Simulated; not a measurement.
We consider SiS₂ (Ibam, No. 72), described by RPBE (PAW).

Run with plane-wave cutoff 520 eV, 8×8×8 k mesh, Fermi–Dirac smearing 0.01 eV, scalar-relativistic PAW data made under PBE.

Cell (relaxed at this level):

```
S2Si
1.0
   -2.81278     3.47877     6.16388
    2.81278    -3.47877     6.16388
    2.81278     3.47877    -6.16388
Si S
2 4
Direct
  0.00000   0.75000   0.75000
  0.00000   0.25000   0.25000
  0.73956   0.90608   0.83349
  0.07259   0.40608   0.66651
  0.92741   0.59392   0.33349
  0.26044   0.09392   0.16651
```

Q: Estimate the band gap, smallest direct gap on the k points sampled and Γ–Γ gap that the calculation returns.

A: 
- band gap: 3.26 eV (indirect)
- smallest direct gap on the k points sampled: 3.61 eV
- Γ–Γ gap: 3.97 eV

Note: the cell is over a tenth larger than the published one: the level's own overestimate first of all, though another phase or state, or a fault of the published cell, is possible; the cell has widely spaced layers and the level no dispersion term, so their spacing and the moduli can rest on weak binding.

Static lattice: no zero-point or thermal effects.

Computing time: roughly 40 core-minutes.
